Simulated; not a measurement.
A geometry from early in the relaxation of a constructed model of the (111) surface of fcc Pd, a layer of Zn in place of the second plane (bottom of the slab: a bare face, its two planes held).

```yaml
crystal:
  lattice:
    - [2.78861, 0.00000, 0.00000]
    - [-1.39431, 2.41501, 0.00000]
    - [0.00000, 0.00000, 27.50000]
  atoms:
    - { symbol: Pd, position: [0.33333, 0.66666, 0.29672] }
    - { symbol: Pd, position: [0.66667, 0.33333, 0.37951] }
    - { symbol: Pd, position: [0.00000, 0.00000, 0.46231] }
    - { symbol: Pd, position: [0.33333, 0.66666, 0.54511] }
    - { symbol: Zn, position: [0.66667, 0.33333, 0.62419] }
    - { symbol: Pd, position: [0.00000, 0.00000, 0.70328] }
```

Set-up: 6 atoms, 11.2 Å thick at the start; mesh 15x15x1; 0.1 eV smearing; dipole correction on; one frame; held to the start's symmetry, so lower structures may exist; no spin, no spin-orbit, no U.

Problem. Which of the free atoms feel forces over three tenths of the largest in PBE, and what are they? Held atoms (counted from 1): 1, 2.

Solution. 

```
atom  Fx (eV/Å)    Fy     Fz
----  ---------  ----  -----
Pd4        0.00  0.00   0.70
Pd6        0.00  0.00  -0.65
```
